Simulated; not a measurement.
**Habitual settings against a tight run: NaLaS2 (P4/mmm, 4 atoms in the cell)**

Self-consistent single point.

```xyz
4
Lattice="4.1553 0.0000 0.0000 0.0000 4.1553 0.0000 0.0000 0.0000 5.5928" Properties=species:S:1:pos:R:3 pbc="T T T"
Na     0.0000     0.0000     0.0000
La     2.0777     2.0777     2.7964
S      0.0000     0.0000     2.7964
S      2.0777     2.0777     0.0000
```

Computed with r2SCAN, default PAW files made with PBE (plane waves).

Base settings: basis.ecutwfc = 500 eV; kpoints.mp_grid.grid = 7 7 5; kpoints.mp_grid.shift = 0.5 0.5 0.5; hamiltonian.xc = r2scan; hamiltonian.pseudopotentials = {kind: paw} (the program's default PAW files); scf.occupations.method = fixed.

Tight run (finer mesh or higher cutoff; not a proven limit): basis.ecutwfc: 500 eV → 700 eV; kpoints.mp_grid.grid: 7 7 5 → 10 10 7; scf.convergence.dr2_threshold: default (1e-07 eV) → 1e-09 eV. It gave top of the valence band (on the code's own zero) 5.97 eV; gap on the k-point mesh 1.29 eV; pressure 2.01 GPa.

Quick runs, as changes from the base:
- A: the base itself
- B: basis.ecutwfc: 500 eV → 295 eV; kpoints.mp_grid.grid: 7 7 5 → 8 8 8; hamiltonian.xc: r2scan → lda; scf.occupations.method: fixed → gaussian; scf.occupations.width: default → 0.272 eV [LDA (PW92)]
- C: basis.ecutwfc: 500 eV → 335 eV; kpoints.mp_grid.grid: 7 7 5 → 2 2 2; hamiltonian.xc: r2scan → lda; scf.convergence.dr2_threshold: default (1e-07 eV) → 0.001 eV [LDA (PW92)]
- D: basis.ecutwfc: 500 eV → 300 eV; kpoints.mp_grid.grid: 7 7 5 → 3 3 3
- E: basis.ecutwfc: 500 eV → 295 eV; kpoints.mp_grid.grid: 7 7 5 → 4 4 4; hamiltonian.xc: r2scan → lda; scf.occupations.method: fixed → cold; scf.occupations.width: default → 0.136 eV [LDA (PW92)]
- F: basis.ecutwfc: 500 eV → 335 eV; kpoints.mp_grid.grid: 7 7 5 → 6 6 6; hamiltonian.xc: r2scan → lda; scf.occupations.method: fixed → fermi_dirac; scf.occupations.width: default → 0.272 eV [LDA (PW92)]
- G: basis.ecutwfc: 500 eV → 420 eV; kpoints.mp_grid.grid: 7 7 5 → 4 4 4; hamiltonian.xc: r2scan → b3lyp [B3LYP]
- H: basis.ecutwfc: 500 eV → 420 eV; kpoints.mp_grid.grid: 7 7 5 → 3 3 3; hamiltonian.xc: r2scan → hse06; hamiltonian.pseudopotentials: {kind: paw} (the program's default PAW files) → {kind: paw}, with the files named one by one [HSE06]

Energies are extrapolated to zero smearing width, which holds to low order in the width alone.

Dashes: energy of B, C, E, F, G, H, another energy zero; gap of B, left out as unsure on this mesh or at this smearing; count of B, C, E, F, G, H, another kind of functional, whose work the count does not hold.

Gaps are read on each run's own mesh, which may miss the band edges.

† marks runs with another functional, U, potentials or spin treatment: their distance from the tight run is not a convergence error alone.

The count of work is k-points × plane waves × bands × iterations; it is no time. 

Pressures in the table are the program's without its Pulay estimate, at a fixed set of plane waves; the tight run's value above holds the estimate.

The starting cell comes from a database of computed structures (which also holds hypothetical and non-ambient phases and stackings), without a prior relaxation at this level. Its lattice was rescaled by a random factor within 2.5 % of one. The shifted mesh does not hold Γ, so a gap read on it misses any band edge there.

| run | energy less tight (meV/atom) | pressure less tight (GPa) | gap on the mesh less tight (eV) | count of work / tight |
|---|---|---|---|---|
| A | 1.0 | -0.02 | 0.176 | 0.27 |
| B† | – | -5.91 | – | – |
| C† | – | -4.64 | 1.703 | – |
| D | 26.2 | -1.87 | 1.133 | 0.025 |
| E† | – | -5.94 | 0.309 | – |
| F† | – | -4.30 | -0.017 | – |
| G† | – | 1.91 | 1.759 | – |
| H† | – | -0.52 | 1.737 | – |

Among the runs at the tight run's level, the energy misses run from 1.0 to 26.2 meV/atom.

Keys are those of the program.
